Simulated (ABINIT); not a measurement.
**ABINIT run on V (Im-3m, 1 atom in the cell): self-consistent single point**

Computed with PBE, norm-conserving pseudopotentials (PseudoDojo nc-sr-05 PBE standard) (plane waves; ABINIT).

This input was run:

```
# V, PseudoDojo nc-sr-05 PBE standard
pp_dirpath "./"
pseudos "V.upf"
acell 3*1.0 Angstrom
rprim
        -1.4912000000    1.4912000000    1.4912000000
         1.4912000000   -1.4912000000    1.4912000000
         1.4912000000    1.4912000000   -1.4912000000
natom 1
ntypat 1
znucl 23
typat 1
xred    0.0000000000    0.0000000000    0.0000000000
ecut 42
occopt 7
tsmear 0.272 eV
nband 12
kptopt 1
ngkpt 12 12 12
nshiftk 1
shiftk 0 0 0
nstep 50
tolvrs 1.0e-12
prtwf 0
prtden 0
prtvol 1
```

Output, abridged:

```
 Symmetries : space group Im -3 m (#229); Bravais cI (body-center cubic)

 -outvars: echo values of preprocessed input variables --------
            acell      1.8897261329E+00  1.8897261329E+00  1.8897261329E+00 Bohr
             ecut      4.20000000E+01 Hartree
              ixc     -101130
         kptrlatt       12    0    0      0   12    0      0    0   12
          kptrlen      5.85701906E+01
            natom           1
            nband          12
            ngfft          30      30      30
             nkpt          72
            nstep          50
             nsym          48
           ntypat           1
           occopt           7
            rprim     -1.4912000000E+00  1.4912000000E+00  1.4912000000E+00
                       1.4912000000E+00 -1.4912000000E+00  1.4912000000E+00
                       1.4912000000E+00  1.4912000000E+00 -1.4912000000E+00
          spgroup         229
           tolvrs      1.00000000E-12
           tsmear      9.99581651E-03 Hartree
            typat      1
            znucl       23.00000

== DATASET  1 ==================================================================

 Real(R)+Recip(G) space primitive vectors, cartesian coordinates (Bohr,Bohr^-1):
 R(1)= -2.8179596  2.8179596  2.8179596  G(1)=  0.0000000  0.1774333  0.1774333
 R(2)=  2.8179596 -2.8179596  2.8179596  G(2)=  0.1774333  0.0000000  0.1774333
 R(3)=  2.8179596  2.8179596 -2.8179596  G(3)=  0.1774333  0.1774333  0.0000000
 Unit cell volume ucvol=  8.9508501E+01 bohr^3
 Angles (23,13,12)=  1.09471221E+02  1.09471221E+02  1.09471221E+02 degrees

 getcut: wavevector=  0.0000  0.0000  0.0000  ngfft=  30  30  30
         ecut(hartree)=     42.000   => boxcut(ratio)=   2.10686

12 -101130 2 -1 1536                          pspcod,pspxc,lmax,lloc,mmax
     nproj     2     2     2

   1.79632871E+02                                ecore*ucvol(ha*bohr**3)

 newkpt: prtvol=0 or 1, do not print more k-points.
_setup2: Arith. and geom. avg. npw (full set) are    1163.641    1163.628

--- !BeginCycle
solver: {iscf: 7, nstep: 50, nline: 4, wfoptalg: 0, }
tolerances: {tolvrs: 1.00E-12, }
...

     iter   Etot(hartree)      deltaE(h)  residm     vres2
 ETOT  1  -73.760291596829    -7.376E+01 2.578E-01 6.731E+01
 ETOT  2  -73.786093810546    -2.580E-02 1.368E-02 8.357E+01
 ETOT  3  -73.809758405417    -2.366E-02 5.443E-03 2.977E-02
 ETOT  4  -73.809769698134    -1.129E-05 2.794E-03 1.450E-04
 ETOT  5  -73.809769709651    -1.152E-08 3.027E-03 5.798E-07
 ETOT  6  -73.809769709787    -1.361E-10 6.314E-04 2.601E-09
 ETOT  7  -73.809769709787    -1.279E-13 5.996E-04 2.849E-11
 ETOT  8  -73.809769709789    -1.478E-12 1.027E-04 1.305E-12
 ETOT  9  -73.809769709785     3.993E-12 1.142E-04 1.776E-16

 At SCF step    9       vres2   =  1.78E-16 < tolvrs=  1.00E-12 =>converged.

 Cartesian components of stress tensor (hartree/bohr^3)
  sigma(1 1)= -1.05336322E-04  sigma(3 2)=  0.00000000E+00
  sigma(2 2)= -1.05336322E-04  sigma(3 1)=  0.00000000E+00
  sigma(3 3)= -1.05336322E-04  sigma(2 1)=  0.00000000E+00

 ----iterations are completed or convergence reached----

 reduced coordinates (array xred) for    1 atoms
       0.000000000000      0.000000000000      0.000000000000
 cartesian forces (eV/Angstrom) at end:
    1     -0.00000000000000    -0.00000000000000    -0.00000000000000
 frms,max,avg= 0.0000000E+00 0.0000000E+00   0.000E+00  0.000E+00  0.000E+00 e/A
 length scales=  1.889726132886  1.889726132886  1.889726132886 bohr
              =  1.000000000000  1.000000000000  1.000000000000 angstroms
 Fermi (or HOMO) energy (hartree) =   0.47010   Average Vxc (hartree)=  -0.47995
 Eigenvalues (hartree) for nkpt=  72  k points:
 kpt#   1, nband= 12, wtk=  0.00058, kpt=  0.0000  0.0000  0.0000 (reduced coord)
  -1.87146   -0.88928   -0.88928   -0.88928    0.22513    0.48496    0.48496    0.48496
   0.56047    0.56047    1.22939    1.22939
      occupation numbers for kpt#   1
   2.00000    2.00000    2.00000    2.00000    2.00000    0.03550    0.03550    0.03550
   0.00000    0.00000    0.00000    0.00000
 prteigrs : prtvol=0 or 1, do not print more k-points.

--- !EnergyTerms
comment             : Components of total free energy in Hartree
kinetic             :  3.04466051082080E+01
hartree             :  1.42528991706246E+01
xc                  : -1.14569765078905E+01
Ewald energy        : -5.45634553210377E+01
psp_core            :  2.00688056502844E+00
local_psp           : -5.51408414107583E+01
non_local_psp       :  6.47616967336383E-01
internal            : -7.38072714284892E+01
'-kT*entropy'       : -2.49828129563638E-03
total_energy        : -7.38097697097848E+01
total_energy_eV     : -2.00846597619116E+03
band_energy         : -7.10500540751953E+00
...

-Cartesian components of stress tensor (GPa)         [Pressure=  3.0991E+00 GPa]
- sigma(1 1)= -3.09910107E+00  sigma(3 2)=  0.00000000E+00
- sigma(2 2)= -3.09910107E+00  sigma(3 1)=  0.00000000E+00
- sigma(3 3)= -3.09910107E+00  sigma(2 1)=  0.00000000E+00

 Calculation completed.
```

The run converged in 9 iterations.

The starting cell comes from a database of computed structures (which also holds hypothetical and non-ambient phases and stackings), without a prior relaxation at this level. Its lattice was rescaled by a random factor within 2.5 % of one. Spin polarisation is off. With a pressure of about 3 GPa the cell is away from its equilibrium volume at this level.
